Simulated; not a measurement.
# ScGeCN (model structure, started from the AlSiCN type, P3m1, No. 156, 4 atoms in the cell): band gap by level of theory

No measured value is used here.

```json
[
 {"level (code)": "LDA", "value (eV)": "2.12 (indirect)"},
 {"level (code)": "PBE+SOC", "value (eV)": "2.27 (indirect)"},
 {"level (code)": "PBEsol+SOC", "value (eV)": "2.19 (indirect)"},
 {"level (code)": "r²SCAN+SOC", "value (eV)": "2.64 (indirect)"},
 {"level (code)": "dielectric-dependent PBEsol hybrid", "value (eV)": "3.07 (indirect)"},
 {"level (code)": "HSE06+SOC", "value (eV)": "[?]"},
 {"level (code)": "PBE0", "value (eV)": "[?]"}
]
```

**Question.** What belongs in the gaps?

**Answer.** 
- HSE06+SOC, value (eV): 3.36 (indirect)
- PBE0, value (eV): 4.08 (indirect)

Computed values are for a static lattice. Spin–orbit coupling is included only where a level's name says +SOC; with heavier elements it mostly lowers gaps and can invert bands.  The dielectric-dependent PBEsol hybrid took an exact-exchange fraction of 0.122 (1/ε∞ as computed). Values are at the PBEsol cell. Cutoffs and k meshes differ between the levels. The program's density-functional and Hartree–Fock values are scalar-relativistic unless marked +SOC, with PAW data made under PBE.

A model structure was made by putting elements into a prototype or built by hand; it is no filed structure, need not be a known phase, and can be a saddle point held by its symmetry.
